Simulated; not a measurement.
Surface: alpha-Al2O3(0001), fully hydroxylated, (sqrt3 x sqrt3)R30 cell, 3 oxygen layers, lowest OH layer fixed; cell 8.3 x 8.3 Å at 120°; about 4 Å thick over its heavy atoms, 18 atoms held. The numbers are results of PBE-D3(BJ) (plane waves to 420 eV, PAW), not measurements. Sampling: 1x1x1 k points. The slab states were run without spin polarisation. Slab thickness, cell and mesh are as stated and are not converged limits. All energies are electronic energies at 0 K, without vibrations. Relaxed states are local minima reached from one prepared geometry each.

One H2O a cell is brought to alpha-Al2O3(0001). Relaxed result near the molecule:

```
atom    x (Å)  y (Å)  z (Å)
------  -----  -----  -----
O(0)    0.820  1.230  6.249
O(2)    3.097  2.811  6.223
O(4)    0.838  4.158  6.140
O(7)    3.164  5.411  6.182
Al(10)  2.389  1.391  5.302
Al(14)  2.372  4.149  5.002
H(48)   1.040  0.633  6.979
H(50)   4.074  2.830  6.258
H(52)   1.131  4.214  7.076
O(b0)   2.026  3.655  8.596
H(b1)   1.526  2.890  8.917
H(b2)   2.557  3.297  7.832
```

Q: What is the adsorption energy against the free H2O and the slab before, and how much of it is dispersion?

A: -0.54 eV (negative: bound); the D3 term gives -0.16 eV of it. Hydrogen-bond contacts: H(b2)...O(2) 1.77 Å, O(b0)...H(52) 1.85 Å.
